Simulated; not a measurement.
We consider SnTe (model structure, within 0.1 Å of P6₃/mmc, No. 194, 4 atoms in the cell), described by PBE (plane waves, PAW).

Run with plane-wave cutoff 520 eV, 6×6×6 k mesh, Fermi–Dirac smearing 0.01 eV, scalar-relativistic PAW data made under PBE.

Cell (relaxed with PBEsol):

SnTe has the hexagonal space group P6₃/mmc (No. 194), Pearson symbol hP4. Conventional cell: a = 5.3274 Å, b = 5.3274 Å, c = 6.3485 Å, α = 90.00°, β = 90.00°, γ = 120.00°. Sn on 2c is coordinated by 5 Te at 3.076–3.174 Å (trigonal bipyramidal). Te on 2d is surrounded by 5 Sn at 3.076–3.174 Å (trigonal bipyramidal). (Neighbours: up to the widest gap in distance over summed covalent radii, below 1.35, at either atom; cation-cation and far metal-metal contacts left out.)

Problem. Give the computed band gap, smallest direct gap on the k points sampled and Γ–Γ gap.

Solution. 
band gap: 0.33 eV
smallest direct gap on the k points sampled: 0.37 eV
Γ–Γ gap: 2.61 eV

Note: cell and atoms aren't relaxed at this level (pressure 1.9 GPa).

Spin–orbit coupling is not included; with these elements it can move the gap by several tenths of an eV or more.

A model structure was made by putting elements into a prototype or built by hand; it is no filed structure, need not be a known phase, and can be a saddle point held by its symmetry.
